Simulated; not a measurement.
TiO₂ (P4_2/mnm), PBEsol with spin-orbit coupling, rigid bands. Band gap 1.87 eV, N_c = 1.08e20 cm⁻³ and N_v = 1.08e20 cm⁻³ at 300 K, conductivity masses along z (a = (4.59, 0.00, 0.00) Å; b = (0.00, 4.59, 0.00) Å; c = (0.00, 0.00, 2.94) Å) of 0.877 mₑ (electrons) and 3.02 mₑ (holes). Take k_BT = 0.02585 eV.

### Question
What built-in voltage has an abrupt junction with N_A = 1e16 and N_D = 1e18 cm⁻³, all dopants ionised?

### Answer
V_bi = E_g/e − (k_BT/e) ln(N_c N_v/(N_A N_D)) = 1.87 − 0.02585 × 13.97 = 1.51 V, for the computed gap.

### Question
Find the intrinsic carrier density and the intrinsic Fermi level.

### Answer
n_i = √(N_c N_v) exp(−E_g/2k_BT) = 1.08e20 × exp(−36.17) = 2.1e4 cm⁻³. The level lies (k_BT/2) ln(N_v/N_c) = 0 meV from mid-gap (positive towards the conduction band). Each 0.1 eV added to the gap lowers n_i by a factor of 6.9.

### Question
A film of it is 2 nm thick, with its normal along the direction named. Estimate the confinement energies in an infinite well.

### Answer
ħ²π²/(2m t²) = 0.376 eV·nm²/(m/mₑ × t²) gives 107 meV for electrons and 31.1 meV for holes, so the gap would widen to about 2.01 eV. Finite barriers and nonparabolic bands lower this, and with several valleys or bands the heaviest mass along the normal sets the lowest level, not this average.

Rigid bands with the computed gap; masses take one relaxation time for all states.
